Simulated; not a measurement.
Step 3 of the relaxation of Ta vacancy + Cu on the Ta site in epsilon TaN, charge 0: positions (Å) and forces (eV/Å). The numbers are results of PBE, PAW (plane waves to 420 eV), not measurements. 4×4×4 Γ-centred k-points, no spin polarisation. The relaxation began from host sites. No random moves were made, so the site's symmetry is held.

```
71
Lattice="10.4545 0.0000 0.0000 -5.2273 9.0539 0.0000 0.0000 0.0000 8.7642" Properties=species:S:1:pos:R:3:forces:R:3 pbc="T T T"
Ta    -0.0473     3.0190     1.4465    0.0272   -0.0511   -0.0180
Ta     2.6382     1.4686     1.4465   -0.0579   -0.0020   -0.0180
N     -1.0504     1.8194     0.0130   -0.0345    0.0598    0.1319
N      2.1009     0.0000     0.0130    0.0691    0.0000    0.1319
N      1.5717     2.7223     0.0153   -0.0204   -0.0353   -0.0288
Cu     0.0000     0.0000     2.9901    0.0000    0.0000    0.1940
Ta    -0.0067     3.0118     4.3747    0.0537    0.0251    0.0007
Ta     2.6116     1.5001     4.3747   -0.0051    0.0591    0.0007
N     -1.0224     1.7709     2.8952   -0.0208    0.0360   -0.1900
N      2.0448     0.0000     2.8952    0.0416    0.0000   -0.1900
N      1.5726     2.7238     2.9011    0.0175    0.0303    0.0857
Ta     0.0000     0.0000     5.8610    0.0000    0.0000   -0.0077
Ta    -0.0156     3.0125     7.3215    0.0662   -0.0131   -0.0012
Ta     2.6167     1.4928     7.3215   -0.0445    0.0508   -0.0012
N     -1.0119     1.7526     5.8478    0.0374   -0.0647    0.0190
N      2.0237     0.0000     5.8478   -0.0747    0.0000    0.0190
N      1.5829     2.7416     5.8456    0.0343    0.0593   -0.0524
Ta    -2.6251     4.5467     0.0019    0.0094   -0.0163    0.0443
Ta    -2.5891     7.5853     1.4465   -0.0579    0.0020   -0.0180
Ta     0.0000     6.0359     1.4627    0.0000    0.0000   -0.0265
N     -3.6556     6.3316     0.0153   -0.0204    0.0353   -0.0288
N     -0.5723     4.5442     0.0035    0.0098    0.0227    0.0164
N     -1.0057     7.2774     0.0035    0.0147   -0.0199    0.0164
Ta    -2.6262     4.5486     2.9187   -0.0136    0.0236   -0.0886
Ta    -2.6156     7.5538     4.3747   -0.0051   -0.0591    0.0007
Ta     0.0000     6.0359     4.3800    0.0000    0.0000    0.0238
N     -3.6547     6.3301     2.9011    0.0175   -0.0303    0.0857
N     -0.5731     4.5316     2.9166   -0.0056    0.0017   -0.0051
N     -1.0162     7.2844     2.9166    0.0042    0.0040   -0.0051
Ta    -2.6234     4.5438     5.8415    0.0006   -0.0010    0.0409
Ta    -2.6105     7.5611     7.3215   -0.0445   -0.0508   -0.0012
Ta     0.0000     6.0359     7.3009    0.0000    0.0000    0.0109
N     -3.6444     6.3123     5.8456    0.0343   -0.0593   -0.0524
N     -0.5720     4.5268     5.8404   -0.0139    0.0074   -0.0078
N     -1.0210     7.2859     5.8404    0.0134    0.0084   -0.0078
Ta     5.2501     0.0000     0.0019   -0.0188    0.0000    0.0443
Ta     5.2273     3.0180     1.4627    0.0000    0.0000   -0.0265
Ta     7.8636     1.5505     1.4465    0.0306   -0.0491   -0.0180
N      4.2215     1.7765     0.0035    0.0147    0.0199    0.0164
N      7.3111     0.0000     0.0153    0.0407    0.0000   -0.0288
N      6.8053     2.7677     0.0035   -0.0246    0.0028    0.0164
Ta     5.2523     0.0000     2.9187    0.0272    0.0000   -0.0886
Ta     5.2273     3.0180     4.3800    0.0000    0.0000    0.0238
Ta     7.8496     1.5117     4.3747   -0.0486   -0.0340    0.0007
N      4.2111     1.7695     2.9166    0.0042   -0.0040   -0.0051
N      7.3094     0.0000     2.9011   -0.0350    0.0000    0.0857
N      6.8166     2.7622     2.9166    0.0013    0.0057   -0.0051
Ta     5.2468     0.0000     5.8415   -0.0011    0.0000    0.0409
Ta     5.2273     3.0180     7.3009    0.0000    0.0000    0.0109
Ta     7.8534     1.5198     7.3215   -0.0218   -0.0639   -0.0012
N      4.2063     1.7680     5.8404    0.0134   -0.0084   -0.0078
N      7.2888     0.0000     5.8456   -0.0685    0.0000   -0.0524
N      6.8202     2.7587     5.8404    0.0005    0.0158   -0.0078
Ta     2.6022     4.5072     0.0019    0.0094    0.0163    0.0443
Ta     2.6363     7.5034     1.4465    0.0306    0.0491   -0.0180
Ta     5.1800     6.0349     1.4465    0.0272    0.0511   -0.0180
N      1.5780     6.2862     0.0035   -0.0246   -0.0028    0.0164
N      4.6550     4.5097     0.0035    0.0098   -0.0227    0.0164
N      4.1768     7.2345     0.0130   -0.0345   -0.0598    0.1319
Ta     2.6011     4.5053     2.9187   -0.0136   -0.0236   -0.0886
Ta     2.6223     7.5422     4.3747   -0.0486    0.0340    0.0007
Ta     5.2206     6.0421     4.3747    0.0537   -0.0251    0.0007
N      1.5893     6.2917     2.9166    0.0013   -0.0057   -0.0051
N      4.6541     4.5223     2.9166   -0.0056   -0.0017   -0.0051
N      4.2049     7.2830     2.8952   -0.0208   -0.0360   -0.1900
Ta     2.6039     4.5101     5.8415    0.0006    0.0010    0.0409
Ta     2.6261     7.5341     7.3215   -0.0218    0.0639   -0.0012
Ta     5.2117     6.0414     7.3215    0.0662    0.0131   -0.0012
N      1.5930     6.2952     5.8404    0.0005   -0.0158   -0.0078
N      4.6553     4.5271     5.8404   -0.0139   -0.0074   -0.0078
N      4.2154     7.3013     5.8478    0.0374    0.0647    0.0190
```

The cell's energy here lies 0.034 eV above the relaxed end, reached after 8 steps.
